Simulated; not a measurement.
The starting structures come from a database of crystals and need not be the phases stable at ambient conditions.

 Where the default PAW files enter, the runs use the earlier of the program's two default sets.

Data:

```yaml
crystal:
  lattice:
    - [3.08352, 0.00000, 0.00000]
    - [0.00000, 8.05093, 0.00000]
    - [0.00000, -4.02546, 6.97231]
  atoms:
    - { symbol: Ge, position: [0.25000, 0.23548, 0.82915] }
    - { symbol: Ge, position: [0.75000, 0.76452, 0.17085] }
    - { symbol: Ge, position: [0.75000, 0.82915, 0.59367] }
    - { symbol: Ge, position: [0.25000, 0.17085, 0.40633] }
    - { symbol: Ge, position: [0.25000, 0.59367, 0.76452] }
    - { symbol: Ge, position: [0.75000, 0.40633, 0.23548] }
    - { symbol: N, position: [0.25000, 0.33333, 0.66667] }
    - { symbol: N, position: [0.75000, 0.66667, 0.33333] }
    - { symbol: N, position: [0.25000, 0.97272, 0.66963] }
    - { symbol: N, position: [0.75000, 0.02728, 0.33037] }
    - { symbol: N, position: [0.75000, 0.66963, 0.69691] }
    - { symbol: N, position: [0.25000, 0.33037, 0.30309] }
    - { symbol: N, position: [0.25000, 0.69691, 0.02728] }
    - { symbol: N, position: [0.75000, 0.30309, 0.97272] }
```

Space group of this cell: P6_3/m. The cell is taken as given; by PBEsol its mean pressure is 0.6 GPa.

All values below come from PBEsol (plane waves, PAW).

The current runs along the normal of the first two printed vectors; no spin-orbit coupling. Scaled by the factor s: all lengths (ions clamped). The meshes follow the cell: 10×6×6 and 10×4 across at s = 0.98, 10×6×6 and 10×4 across at s = 1.00, 10×4×4 and 10×4 across at s = 1.02.

```csv
s,mean pressure (GPa),slowest mid-gap decay constant κ (1/Å)
0.98,14.5,0.248
1.00,0.6,0.208
1.02,-9.8,?
```

**Question.** Take the slope of the slowest mid-gap decay constant κ against ln s from the two given rows, extrapolate to s = 1.02, and say what the run there gives.

**Answer.** Slope = (0.248 − 0.208) / ln 0.98 = -1.98 1/Å. The line gives 0.208 + (-1.98) × ln 1.02 = 0.169 1/Å. The run gives 0.163 1/Å, 0.006 1/Å under the line, 15 % of the predicted step.
